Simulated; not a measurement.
The starting structures come from a database of crystals and need not be the phases stable at ambient conditions.

 Where the default PAW files enter, the runs use the earlier of the program's two default sets.

Given:

```yaml
crystal:
  lattice:
    - [4.29765, 0.00000, 0.00000]
    - [-2.14883, 3.72187, 0.00000]
    - [0.00000, 0.00000, 7.00787]
  atoms:
    - { symbol: Cd, position: [0.00000, 0.00000, 0.49023] }
    - { symbol: Cd, position: [0.33333, 0.66667, 0.00964] }
    - { symbol: Se, position: [0.33333, 0.66667, 0.62575] }
    - { symbol: S, position: [0.00000, 0.00000, 0.12238] }
```

Space group of this cell: P3m1. The cell is taken as given; by r2SCAN its mean pressure is -1.7 GPa.

These are r2SCAN (plane waves, PAW) values and carry that method's errors.

The current runs along the normal of the first two printed vectors; no spin-orbit coupling. Scaled by the factor s: all lengths (ions clamped). The meshes follow the cell: 12×12×6 and 12×12 across at s = 0.98, 12×12×4 and 12×12 across at s = 1.00, 12×12×4 and 12×12 across at s = 1.02.

```tsv
s	mean pressure (GPa)	slowest mid-gap decay constant κ (1/Å)
0.98	1.6	?
1.00	-1.7	0.098
1.02	-4.2	0.089
```

Q: Take the slope of the slowest mid-gap decay constant κ against ln s from the two given rows, extrapolate to s = 0.98, and say what the run there gives.

A: Slope = (0.089 − 0.098) / ln 1.02 = -0.454 1/Å. The line gives 0.098 + (-0.454) × ln 0.98 = 0.107 1/Å. The run gives 0.106 1/Å, which agrees with the line within the rounding of the values.
